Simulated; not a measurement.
Stackings of close-packed GaSb layers, whether or not another structure of GaSb lies lower:

A. GaSb, stacking ABC
B. GaSb, stacking ACBABACBCBAC
C. GaSb, stacking ACBACBCBACBABACBAC

Values marked by level come from PBE (plane waves to 420 eV, PAW); HSE06 (plane waves to 420 eV, PAW). Geometries and values that name no level are of the first. Spin–orbit coupling is left out; with elements this heavy it can move edges by tenths of an eV. HSE06 ran on meshes of its own (6×6×6); its edges and gaps are taken over the mesh and over extra points off it, mostly where PBE has its edges.

**Question.** Order them by energy over the cubic form, lowest first.

**Answer.** A (0.0 meV/atom), C (4.3 meV/atom), B (6.4 meV/atom)
